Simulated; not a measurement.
Given:

```xyz
2
Lattice="0.0000 2.7435 2.7849 2.7435 0.0000 2.7849 2.7435 2.7435 0.0000" Properties=species:S:1:pos:R:3 pbc="T T T"
P      1.3717     1.3717     1.3925
Al     0.0000     0.0000     0.0000
```

No spin polarisation.

Method: PBE, scalar-relativistic without spin-orbit coupling, earlier PAW set. Γ-centred 10×10×10 mesh, Fermi–Dirac width 0.05 eV.

Predict the gap character, electron mass and band gap.


- Gap character = indirect, Γ → X
- Electron mass = 0.82 mₑ along k, 0.26 mₑ across (at X)
- Band gap = 1.59 eV

Load acts through the strain it causes; cell and atoms are relaxed under it. Effective masses come from finite differences of ±0.01 Å⁻¹. Along k means along the line from Γ to the band edge. Beyond what the load breaks, stability against distortions was not tested. The cell was made from AlP in the zinc blende structure (space group F-43m, No. 216) by this change: uniaxial stress, 1 GPa tension along z.
